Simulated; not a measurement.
Start of a relaxation of a bare Os wire along [11-20], 19 atoms a period:

```
CELL_PARAMETERS angstrom
     21.00000     0.00000     0.00000
      0.00000    20.00000     0.00000
      0.00000     0.00000     2.75000
ATOMIC_POSITIONS crystal
  Os 0.27318 0.50000 0.00000
  Os 0.34879 0.39125 0.00000
  Os 0.34879 0.60875 0.00000
  Os 0.38659 0.28250 0.50000
  Os 0.38659 0.50000 0.50000
  Os 0.38659 0.71750 0.50000
  Os 0.46220 0.39125 0.50000
  Os 0.46220 0.60875 0.50000
  Os 0.50000 0.28250 0.00000
  Os 0.50000 0.50000 0.00000
  Os 0.50000 0.71750 0.00000
  Os 0.57561 0.39125 0.00000
  Os 0.57561 0.60875 0.00000
  Os 0.61341 0.28250 0.50000
  Os 0.61341 0.50000 0.50000
  Os 0.61341 0.71750 0.50000
  Os 0.68901 0.39125 0.50000
  Os 0.68901 0.60875 0.50000
  Os 0.72682 0.50000 0.00000
```

Method: PBE (plane waves to 420 eV, PAW). Mesh 1×1×22. No spin polarisation, so a magnetic state wasn't tested. Isolated but for its images some 11 Å away. An idealised model, cut from the bulk lattice. Values not marked SOC lack spin–orbit coupling. Fermi–Dirac width 0.05 eV. Atoms and the period are free.

### Question
What does it relax into, and how much energy is released?

### Answer
The free energy falls by 1.636 eV a period.

```
CELL_PARAMETERS angstrom
     21.00000     0.00000     0.00000
      0.00000    20.00000     0.00000
      0.00000     0.00000     2.68226
ATOMIC_POSITIONS crystal
  Os 0.27804 0.50000 0.00000
  Os 0.35054 0.39223 0.00000
  Os 0.35054 0.60777 0.00000
  Os 0.39117 0.28701 0.50000
  Os 0.38586 0.50000 0.50000
  Os 0.39117 0.71299 0.50000
  Os 0.46025 0.39101 0.50000
  Os 0.46025 0.60899 0.50000
  Os 0.50017 0.28564 0.00000
  Os 0.50144 0.50000 0.00000
  Os 0.50017 0.71436 0.00000
  Os 0.57642 0.39075 0.00000
  Os 0.57642 0.60925 0.00000
  Os 0.60780 0.28487 0.50000
  Os 0.61547 0.50000 0.50000
  Os 0.60780 0.71513 0.50000
  Os 0.68552 0.39556 0.50000
  Os 0.68552 0.60444 0.50000
  Os 0.72666 0.50000 0.00000
```
